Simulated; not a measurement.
Sensitivity of a calculation on AgSb (Fm-3m, 2 atoms in the cell) to its settings

```xyz
2
Lattice="0.0000 3.0489 3.0489 3.0489 0.0000 3.0489 3.0489 3.0489 0.0000" Properties=species:S:1:pos:R:3 pbc="T T T"
Sb     0.0000     0.0000     0.0000
Ag     3.0489     3.0489     3.0489
```

Base run A: the program with PBE, self-consistent single point.

Its settings: basis.ecutwfc = 420 eV; kpoints.mp_grid.grid = 8 8 8; hamiltonian.xc = pbe; hamiltonian.pseudopotentials = {kind: paw} (the program's default PAW files); scf.occupations.method = gaussian; scf.occupations.width = 0.05 eV.

The starting cell was generated: these elements placed on a structure prototype, without a prior relaxation; it need not be a known phase or ordering of this composition. In the base run, with a pressure of about -7 GPa the cell is away from its equilibrium volume at this level. The program's pressure includes its estimate of the finite-basis (Pulay) stress. The run gives no clean gap (levels at the Fermi energy touch, overlap or are partly filled at this smearing), which alone does not show that the compound is a metal.

ΔF is the free energy per atom less that of run A. A dash stands where there is no value to compare (another energy zero or no entropy term, no result, no spin, no clean gap, or a mesh too coarse for one). Absolute energies have different zeros for different potentials, functionals, Hubbard and dispersion terms and are not compared across them.

Runs C sample the zone with one or two k-points, far too few for so small a cell.

Run A gave: pressure (GPa) -6.91; k-points 29; valence electrons 34.

Runs:
- B: kpoints.mp_grid.grid: 8 8 8 → 9 9 9; scf.occupations.width: 0.05 eV → 0.3 eV
- C: kpoints.mp_grid.grid: 8 8 8 → 1 1 1
- D: scf.occupations.width: 0.05 eV → 0.01 eV
- E: hamiltonian.dispersion: default → d3bjatm [PBE-D3BJ-ATM]
- F: 3 x 3 x 1 supercell, mesh divided and rounded up; kpoints.mp_grid.grid: 8 8 8 → 3 3 8
- G: scf.self_checks: default → high
- H: scf.mixing.algorithm: default (the program chose MSR1) → anderson; scf.mixing.beta: default → 0.02
- I: scf.mixing.preconditioner: default (the program chose Kerker) → kerker; scf.mixing.q_tf: default → 0.5

What does run B change against A?

The free energy falls by 8.0 meV/atom and the pressure moves little (-6.91 to -6.81 GPa).

What does run E change against A?

The pressure goes from -6.91 to -9.14 GPa.

```tsv
run	ΔF (meV/atom)	pressure (GPa)	k-points	valence electrons
A	0.00	-6.91	29	34
B	-8.0	-6.81	35	34
C	4346.2	12.63	1	34
D	0.50	-6.93	29	34
E	–	-9.14	29	34
F	3.5	-6.91	26	306
G	0.00	-6.91	29	34
H	0.00	-6.91	29	34
I	0.00	-6.91	29	34
```

Keys are those of the program.
